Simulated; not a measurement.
## Hypothetical R3c PbZrO3, response to strain

The parent structure is PbZrO3 (space group R3c, No. 161; a hypothetical phase, not in the database extracts checked).

```yaml
crystal:
  lattice:
    - [2.95598, 1.70664, 4.89911]
    - [-2.95598, 1.70664, 4.89911]
    - [0.00000, -3.41328, 4.89911]
  atoms:
    - { symbol: Pb, position: [0.71224, 0.71224, 0.71224] }
    - { symbol: Pb, position: [0.21224, 0.21224, 0.21224] }
    - { symbol: Zr, position: [0.98511, 0.98511, 0.98511] }
    - { symbol: Zr, position: [0.48511, 0.48511, 0.48511] }
    - { symbol: O, position: [0.78532, 0.26469, 0.70234] }
    - { symbol: O, position: [0.26469, 0.70234, 0.78532] }
    - { symbol: O, position: [0.70234, 0.78532, 0.26469] }
    - { symbol: O, position: [0.28532, 0.20234, 0.76469] }
    - { symbol: O, position: [0.20234, 0.76469, 0.28532] }
    - { symbol: O, position: [0.76469, 0.28532, 0.20234] }
```

Cartesian axes are those of the cell as printed.

Strains are applied to the cell and any free atomic positions relax.

Levels (PAW): PBE (420 eV, without spin-orbit coupling); PBEsol (420 eV, scalar-relativistic without spin-orbit coupling).

The base cell above is that of PBE; each level relaxes its own structures.

```tsv
case	band gap, PBE	band gap, PBEsol
isotropic strain −2.18 %	2.97 eV	2.87 eV
isotropic strain +1.60 %	3.14 eV	3.04 eV
tensor shear ε_xy = −3.19 %	2.77 eV	2.61 eV
tensor shear ε_xy = +2.47 %	2.84 eV	2.70 eV
```

PBE lies above PBEsol in every row, by 0.10 eV to 0.16 eV. They put the cases in the same order. At +1.60 % isotropic strain the two structures differ in symmetry: PBE relaxes to R3m, while PBEsol stays in R3c.

With Pb present, leaving out spin-orbit coupling can change the band edges. Stability against distortions was not tested.
